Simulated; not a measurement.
Input:

End structure of H2 on the 1x1 (10-10) surface of wurtzite ZnO (cut with top plane O + Zn), one in a 2x1 cell, started at the site 'top Zn':

```
CELL_PARAMETERS angstrom
      6.55898     0.00000     0.00000
      0.00000     5.29379     0.00000
      0.00000     0.00000    28.50000
ATOMIC_POSITIONS crystal
  O  0.25000 0.37743 0.33452
  O  0.75000 0.37743 0.33452
  Zn 0.25000 0.03125 0.34633
  Zn 0.75000 0.03125 0.34633
  O  0.00000 0.87215 0.36753
  O  0.50000 0.87215 0.36753
  Zn 0.00000 0.49479 0.36289
  Zn 0.50000 0.49479 0.36289
  O  0.00000 0.37176 0.43285
  O  0.50000 0.37176 0.43285
  Zn 0.00000 0.99599 0.43628
  Zn 0.50000 0.99599 0.43628
  O  0.25000 0.87015 0.46746
  O  0.75000 0.87015 0.46746
  Zn 0.25000 0.49048 0.46515
  Zn 0.75000 0.49048 0.46515
  O  0.25000 0.37090 0.53183
  O  0.75000 0.37143 0.53191
  Zn 0.25000 0.99281 0.53411
  Zn 0.75000 0.99332 0.53404
  O  0.99984 0.87386 0.56569
  O  0.50016 0.87386 0.56569
  Zn 0.00046 0.49957 0.56209
  Zn 0.49954 0.49957 0.56209
  O  0.00022 0.37620 0.63032
  O  0.49978 0.37620 0.63032
  Zn 0.00032 0.99980 0.63490
  Zn 0.49968 0.99980 0.63490
  O  0.25000 0.88216 0.66313
  O  0.75000 0.88209 0.66325
  Zn 0.25000 0.53497 0.65196
  Zn 0.75000 0.53754 0.65007
  H  0.19247 0.36828 0.73408
  H  0.30753 0.36828 0.73408
```

Slab: 34 atoms, 9.4 Å thick at the start under the adsorbate (thin: gaps and levels are the slab's own); k 3x4x1, smearing 0.01 eV, dipole-corrected; 16 atoms held, the rest relaxed; start symmetry kept, larger cells not searched; no spin, no spin-orbit, no U. At the end no host atom lies within bonding distance. In D3-corrected PBE it is, or lies within 0.03 eV of, the lowest of the starts that converged.

A negative adsorption energy means that the adsorbate is more stable on the surface than in its reference.

### Question
Predict the adsorption energy against H2(g) from the program with PBE with D3(BJ) dispersion.

### Answer
-0.10 eV

### Question
Estimate the change of the step from the bottom to the top vacuum level, against the clean slab that PBE with D3(BJ) dispersion returns for this input.

### Answer
-0.36 eV
